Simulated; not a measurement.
GaAs under load (space group Imm2), r2SCAN with spin-orbit coupling, rigid bands. Condition of this run: uniaxial stress along [110] of -3.6 GPa (compression positive) (the target of the relaxation). Band gap 0.63 eV, N_c = 2.65e17 cm⁻³ and N_v = 3.27e18 cm⁻³ at 300 K, conductivity masses along y (a = (0.05, 2.88, 2.78) Å; b = (2.88, 0.05, 2.78) Å; c = (2.93, 2.93, 0.00) Å) of 0.0542 mₑ (electrons) and 0.326 mₑ (holes). Take k_BT = 0.02585 eV.

Q: What thermal injection velocity √(2k_BT/πm) limits a ballistic channel along the direction named?

A: 2.31e7 cm/s for electrons and 9.42e6 cm/s for holes, a ratio of √(m_h/m_e) = 2.45, for dilute carriers.

Q: Find the intrinsic carrier density and the intrinsic Fermi level.

A: n_i = √(N_c N_v) exp(−E_g/2k_BT) = 9.31e17 × exp(−12.18) = 4.8e12 cm⁻³. The level lies (k_BT/2) ln(N_v/N_c) = 32 meV from mid-gap (positive towards the conduction band). Each 0.1 eV added to the gap lowers n_i by a factor of 6.9.

Rigid bands with the computed gap; masses take one relaxation time for all states. Geometry: cell and atoms relaxed with PBEsol.
